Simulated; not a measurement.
**GeSb2Te4, pressure series**

Start from GeSb2Te4 (space group R-3m, No. 166).

```
GeSb2Te4
1.0
    2.12400     1.22629    13.39735
   -2.12400     1.22629    13.39735
    0.00000    -2.45258    13.39735
Ge Sb Te
1 2 4
Direct
  0.00000   0.00000   0.00000
  0.42437   0.42437   0.42437
  0.57563   0.57563   0.57563
  0.13386   0.13386   0.13386
  0.86614   0.86614   0.86614
  0.29186   0.29186   0.29186
  0.70814   0.70814   0.70814
```

Cell and atoms are relaxed at each pressure.

Level of theory: PBE-D3(BJ) (PAW; 420 eV plane waves; no spin-orbit coupling).

Candidates:
(a) pressure 15 GPa
(b) pressure 30 GPa
(c) pressure 2.1 GPa

For the base:

The c/a ratio is 9.461.

**Question.** Order them by c/a ratio, highest first.

**Answer.** (b) pressure 30 GPa (13.035), (a) pressure 15 GPa (10.133), (c) pressure 2.1 GPa (9.422)

A case with no gap was solved on a k-mesh chosen for an insulator, which is coarse for it. From pressure 30 GPa on, the axis ratios lie over 15 % from the base's, so the cell there is far from its starting form. Load acts through the strain it causes; cell and atoms are relaxed under it. No phonon test of stability was made. No other phases were tried under pressure. The final runs are not spin-polarised. The D3 term's C6 switches between coordination references near this geometry, which can add small steps to energies.
